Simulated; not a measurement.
# PBE against PBEsol: ZnS, 2 layers

Start from ZnS in the wurtzite structure (space group P6_3mc, No. 186; a = 3.845 Å, c = 6.306 Å). Axes: x lies along a and z along c of the hexagonal cell.

(Cell as relaxed with PBE.)

Levels (PAW, earlier PAW set): PBE (420 eV, spin-orbit coupling left out); PBEsol (420 eV, no spin-orbit coupling).

Each level relaxes its own structure.

| base | PBE | PBEsol |
|---|---|---|
| volume per atom | 20.19 Å³ | 19.23 Å³ |
| lattice parameter a | 3.845 Å | 3.782 Å |
| band gap | 2.07 eV | 2.15 eV |

The change: a free-standing slab of 2 layers (8 atoms, 4 a layer) is cut normal to the y axis, with 15 Å of vacuum and the in-plane cell held at bulk.

| quantity | PBE | PBEsol |
|---|---|---|
| excess energy per area of both faces (slab less bulk energy over the cell's area: twice a surface energy) | 0.72 J/m² | 0.93 J/m² |
| shift of the gap caused by the change | +0.27 eV | +0.21 eV |
| band gap | 2.35 eV | 2.36 eV |
| valence-band top at Γ (three highest levels, from the VBM) | 0.00, -0.38, -0.40 eV | 0.00, -0.44, -0.46 eV |

PBE's excess energy per area of both faces lies 0.203 J/m² below PBEsol's; PBE's shift of the gap caused by the change lies 0.06 eV above PBEsol's; PBE's band gap lies 0.017 eV below PBEsol's. Neither level is exact; PBEsol is the comparison here, not a measurement.

Slab and bulk use different k-meshes, which limits the precision of the excess energy. Stability against distortions was not tested.
